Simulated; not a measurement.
## A computed series for GeS: response to strain

Base system: GeS in the GeS type structure (space group Pnma, No. 62; layered, stacked along the Cartesian x axis).

```
CELL_PARAMETERS angstrom
     10.66092     0.00000     0.00000
      0.00000     3.68123     0.00000
      0.00000     0.00000     4.35573
ATOMIC_POSITIONS crystal
  Ge 0.62456 0.75000 0.63494
  Ge 0.87544 0.25000 0.13494
  Ge 0.37544 0.25000 0.36506
  Ge 0.12456 0.75000 0.86506
  S  0.34932 0.75000 0.99502
  S  0.15068 0.25000 0.49502
  S  0.65068 0.25000 0.00498
  S  0.84932 0.75000 0.50498
```

Cartesian axes are those of the cell as printed.

Strains are applied to the cell and any free atomic positions relax; under biaxial strain the out-of-plane vector relaxes too.

Levels (PAW): PBE-D3(BJ) (420 eV, scalar-relativistic without spin-orbit coupling); HSE06 (420 eV, no spin-orbit coupling).

Band gaps by level, all at the geometries relaxed with PBE-D3(BJ):

```csv
case,PBE-D3(BJ),HSE06
base,1.24 eV,1.80 eV
"biaxial strain +1.25 %, plane normal [001], relaxed out of plane",1.14 eV,1.71 eV
uniaxial strain ε_xx = +0.29 %,1.22 eV,1.79 eV
tensor shear ε_xy = −3.44 %,1.25 eV,1.80 eV
```

Single points use the geometry relaxed with PBE-D3(BJ). HSE06 was sampled on its mesh, a few special points and the semilocal edge points, so its gap is an upper bound. Whether these cells are dynamically stable was not tested. The D3 term's C6 switches between coordination references near this geometry, which can add small steps to energies.
